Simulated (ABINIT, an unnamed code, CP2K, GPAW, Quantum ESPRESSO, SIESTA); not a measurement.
Code comparison for InN (P1, 4 atoms in the cell)

Self-consistent single point, at a second geometry (atoms moved at random). First geometry:

```yaml
crystal:
  lattice:
    - [3.55879, 0.00000, 0.00000]
    - [-1.77939, 3.08200, 0.00000]
    - [0.00000, 0.00000, 5.74575]
  atoms:
    - { symbol: In, position: [0.66667, 0.33333, 0.50048] }
    - { symbol: In, position: [0.33333, 0.66667, 0.00048] }
    - { symbol: N, position: [0.66667, 0.33333, 0.87952] }
    - { symbol: N, position: [0.33333, 0.66667, 0.37952] }
```

Second geometry:
```
CELL_PARAMETERS angstrom
      3.55879     0.00000     0.00000
     -1.77939     3.08200     0.00000
      0.00000     0.00000     5.74575
ATOMIC_POSITIONS crystal
  In 0.70898 0.35288 0.50618
  In 0.31806 0.65202 0.00551
  N  0.64830 0.31772 0.86326
  N  0.32466 0.67738 0.38505
```

Shared settings, as the unnamed code writes them: kpoints.mp_grid.grid = 7 7 4; scf.occupations.method = fermi_dirac; scf.occupations.width = 0.1 eV. Potentials and cutoffs stand in the table.

```json
[
 {"code": "CP2K", "model": "PBE, GPW, DZVP-MOLOPT-PBE-GTH basis, GTH-PBE potentials (POTENTIAL_UZH)", "ΔF from the first geometry (meV/atom)": "68.5", "pressure (GPa)": "6.28", "largest force (eV/Å)": "2.156", "cutoff": "grid 500 Ry"},
 {"code": "unnamed code", "model": "PBE, default PAW files", "ΔF from the first geometry (meV/atom)": "65.5", "pressure (GPa)": "3.70", "largest force (eV/Å)": "2.040", "cutoff": "default"},
 {"code": "SIESTA", "model": "GGA PBE, numerical atomic orbitals DZP, PseudoDojo PBE standard norm-conserving potentials (rewritten from UPF to PSML)", "ΔF from the first geometry (meV/atom)": "69.6", "pressure (GPa)": "5.94", "largest force (eV/Å)": "2.191", "cutoff": "grid 400 Ry"},
 {"code": "ABINIT", "model": "PBE, PAW (JTH v2.0 PBE PAW)", "ΔF from the first geometry (meV/atom)": "65.0", "pressure (GPa)": "3.42", "largest force (eV/Å)": "2.026", "cutoff": "707 eV"},
 {"code": "GPAW", "model": "PBE, GPAW PAW datasets PBE (gpaw-data 1.0.1)", "ΔF from the first geometry (meV/atom)": "65.3", "pressure (GPa)": "–", "largest force (eV/Å)": "2.032", "cutoff": "950 eV"},
 {"code": "Quantum ESPRESSO", "model": "PBE, PseudoDojo standard norm-conserving (PBE) pseudopotentials", "ΔF from the first geometry (meV/atom)": "66.3", "pressure (GPa)": "4.43", "largest force (eV/Å)": "2.068", "cutoff": "85 Ry"}
]
```

Size of the force on each atom (eV/Å): Sizes of forces hide their directions.

| code | In1 | In2 | N3 | N4 |
|---|---|---|---|---|
| CP2K | 2.156 | 0.310 | 1.894 | 2.128 |
| unnamed code | 2.040 | 0.312 | 1.812 | 2.006 |
| SIESTA | 2.191 | 0.330 | 1.930 | 2.187 |
| ABINIT | 2.026 | 0.317 | 1.807 | 1.986 |
| GPAW | 2.032 | 0.316 | 1.808 | 2.000 |
| Quantum ESPRESSO | 2.068 | 0.312 | 1.834 | 2.034 |

A dash marks a value that a program does not give, or that is left out as unsure.

No clean gap comes from CP2K, SIESTA, ABINIT, GPAW and Quantum ESPRESSO: levels at the Fermi energy touch, overlap or are partly filled at this smearing.

The spread over the programs that give each value: ΔF from the first geometry within 4.6 meV/atom; pressure within 2.86 GPa; largest force within 0.165 eV/Å.

CP2K and SIESTA use small atom-centred bases, whose incompleteness enters pressures, forces and empty levels differently from a plane-wave cutoff. The unnamed code's pressure is given at a fixed set of plane waves, as the other plane-wave codes print theirs; with its correction for the finite basis it is 4.06 GPa (the shift of 0.36 GPa shows how far the cutoff is from converged). The pressure of GPAW is left out: its cutoff lies under the one at which its stress was checked. In the pressure, CP2K (by 2.58) and SIESTA (by 2.25) lie more than 1 GPa from the median of the plane-wave programs. In the force vectors, CP2K (by 0.129) and SIESTA (by 0.189) lie more than 0.08 eV/Å from the median of the plane-wave programs.

The starting cell comes from a database of computed structures (which also holds hypothetical and non-ambient phases and stackings), without a prior relaxation at this level. Its lattice was rescaled by a random factor within 2.5 % of one. For this run, on top of that: atoms moved at random.

Left out of this page: Elk (not drawn, or without a comparable value).

Keys are those of the unnamed code.
